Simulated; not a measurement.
Here is the system:

End structure of the (100) surface of silicon, 2 pairs of surface atoms bonded, H on every dangling bond (bottom of the slab: built like the top, H on every dangling bond, free):

```
CELL_PARAMETERS angstrom
      7.73575     0.00000     0.00000
      0.00000     7.73575     0.00000
      0.00000     0.00000    31.50000
ATOMIC_POSITIONS crystal
  Si 0.00000 0.09390 0.30929
  Si 0.00000 0.40610 0.30929
  Si 0.50000 0.09390 0.30929
  Si 0.50000 0.40610 0.30929
  Si 0.25000 0.48693 0.34788
  Si 0.25000 0.01307 0.34788
  Si 0.75000 0.48693 0.34788
  Si 0.75000 0.01307 0.34788
  Si 0.25000 0.25000 0.39505
  Si 0.25000 0.75000 0.38800
  Si 0.75000 0.25000 0.39505
  Si 0.75000 0.75000 0.38800
  Si 0.50000 0.75000 0.43286
  Si 0.50000 0.25000 0.43688
  Si 0.00000 0.75000 0.43286
  Si 0.00000 0.25000 0.43688
  Si 0.50000 0.50000 0.47829
  Si 0.50000 0.00000 0.47829
  Si 0.00000 0.50000 0.47829
  Si 0.00000 0.00000 0.47829
  Si 0.75000 0.00000 0.52171
  Si 0.75000 0.50000 0.52171
  Si 0.25000 0.00000 0.52171
  Si 0.25000 0.50000 0.52171
  Si 0.75000 0.75000 0.56714
  Si 0.75000 0.25000 0.56312
  Si 0.25000 0.75000 0.56714
  Si 0.25000 0.25000 0.56312
  Si 0.00000 0.25000 0.60495
  Si 0.00000 0.75000 0.61200
  Si 0.50000 0.25000 0.60495
  Si 0.50000 0.75000 0.61200
  Si 0.00000 0.01307 0.65212
  Si 0.00000 0.48693 0.65212
  Si 0.50000 0.01307 0.65212
  Si 0.50000 0.48693 0.65212
  Si 0.25000 0.40610 0.69071
  Si 0.25000 0.09390 0.69071
  Si 0.75000 0.40610 0.69071
  Si 0.75000 0.09390 0.69071
  H  0.00000 0.02516 0.26464
  H  0.00000 0.47484 0.26464
  H  0.50000 0.02516 0.26464
  H  0.50000 0.47484 0.26464
  H  0.25000 0.47485 0.73536
  H  0.25000 0.02515 0.73536
  H  0.75000 0.47485 0.73536
  H  0.75000 0.02515 0.73536
```

Set-up: 48 atoms, 15.2 Å thick at the start with caps and adatoms; mesh 4x4x1; 0.025 eV smearing; dipole correction on; 8 atoms held, the rest relaxed; held to the start's symmetry, so lower structures may exist; no spin, no spin-orbit, no U.

Question: Predict the highest filled level below the top vacuum level from PBE.

Answer: 4.95 eV

Question: Estimate the gap of the slab on its k-mesh that PBE returns for this input.

Answer: 1.04 eV
